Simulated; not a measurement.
AlN (wurtzite), pyramidal I {10-11} plane, cut in the gap of 1.08 Å between Al and N layers, slip along 1/3<11-23>. One fault in a tilted cell, atoms relaxed along the normal alone, height held. The relaxation kept the symmetry of its start, so a lower minimum of less symmetry isn't excluded. Γ-centred 9×5×2 mesh, Fermi-Dirac smearing of 0.05 eV. On the geometry relaxed with PBE (plane waves, PAW), PBE's highest fault energy of the shifts 1/6, 1/3, 1/2 and 2/3 is 3.55 J/m². No spin-orbit coupling.

Q: What does r2SCAN give on the same geometry, and which way does PBE differ? What does the single point cost against one with a GGA (PBEsol)?

A: 3.90 J/m²: PBE lies below it by 9 %. The others differ from it by -7 % (LDA), -10 % (PBEsol). A single point costs roughly 2 times PBEsol's. r2SCAN is a yardstick, not the exact value, and runs at PBE's lattice, where the bulk stands at -8.1 GPa in LDA, -3.4 GPa in PBEsol, -4.6 GPa in r2SCAN.
